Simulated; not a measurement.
**How far PBE and r2SCAN part for Cs2AgBiBr6, pressure 45 GPa**

Consider Cs₂AgBiBr₆ (space group Fm-3m, No. 225; a = 11.4769 Å).

(Cell as relaxed with PBE.)

Levels (PAW, earlier PAW set): PBE (420 eV, no spin-orbit coupling); r2SCAN (500 eV, without spin-orbit coupling).

Each level relaxes its own structure.

| base | PBE | r2SCAN |
|---|---|---|
| volume per atom | 37.79 Å³ | 36.49 Å³ |
| lattice parameter a | 11.477 Å | 11.344 Å |
| band gap | 1.33 eV | 1.67 eV |

Now apply this change: cell and atoms relaxed at a pressure of 45 GPa.

| quantity | PBE | r2SCAN |
|---|---|---|
| band gap | zero | … |
| volume per atom | 22.11 Å³ | … |

### Question
Predict the r2SCAN column.

### Answer

- band gap, r2SCAN: 0.26 eV
- volume per atom, r2SCAN: 22.13 Å³

They disagree on the band gap; PBE's volume per atom lies 0.025 Å³ below r2SCAN's (0.1 %). Neither level is exact; r2SCAN is the comparison here, not a measurement.

Spin-orbit coupling, missing from the scalar runs, can matter with Bi. Load acts through the strain it causes; cell and atoms are relaxed under it. No phonon test of stability was made. Competing high-pressure phases were not computed. No Hubbard U is applied, and correlation can decide whether such a compound is a metal. All final runs are without spin polarisation. A zero or small gap of Cs2AgBiBr6 under pressure 45 GPa can be the functional's error rather than a property of the material.
